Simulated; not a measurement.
The slab is alpha-Al2O3(0001), fully hydroxylated, (sqrt3 x sqrt3)R30 cell, 3 oxygen layers, lowest OH layer fixed; cell 8.3 x 8.3 Å at 120°; about 4 Å thick over its heavy atoms, 18 atoms held. Method: PBE-D3(BJ) (plane waves to 420 eV, PAW). k mesh 1 x 1 x 1. The slab states were run without spin polarisation. Slab thickness, cell and mesh are as stated and are not converged limits. All energies are electronic energies at 0 K, without vibrations. Relaxed states are local minima reached from one prepared geometry each.

End state of this step: SiH4 exchanges a ligand with a surface O-H group and H2 forms. Atoms near the product:

| atom | x (Å) | y (Å) | z (Å) |
|---|---|---|---|
| O(5) | -8.731 | 4.209 | 6.201 |
| O(6) | -8.764 | 1.293 | 6.165 |
| O(8) | -6.471 | 2.801 | 6.215 |
| H(48) | -6.258 | 5.130 | 7.087 |
| H(50) | -10.308 | 2.840 | 6.272 |
| H(51) | -7.461 | 2.934 | 9.129 |
| H(52) | -5.891 | 0.203 | 7.016 |
| H(53) | -8.520 | 4.537 | 7.085 |
| H(54) | -8.718 | 0.842 | 7.021 |
| H(56) | -6.944 | 2.872 | 7.056 |
| Si(a0) | -11.026 | -0.078 | 7.895 |
| H(a1) | -8.125 | 2.699 | 8.860 |
| H(a2) | -12.264 | 0.560 | 8.473 |
| H(a3) | -11.010 | -1.490 | 8.357 |
| H(a4) | -9.872 | 0.642 | 8.530 |

**Question.** What energy does it take to move H2 into the gas, one a cell, with the surface relaxed behind it, and what are its closest contacts before it leaves?

**Answer.** 0.13 eV. Its closest contact to the surface is H(51) to H(56) at 2.14 Å.
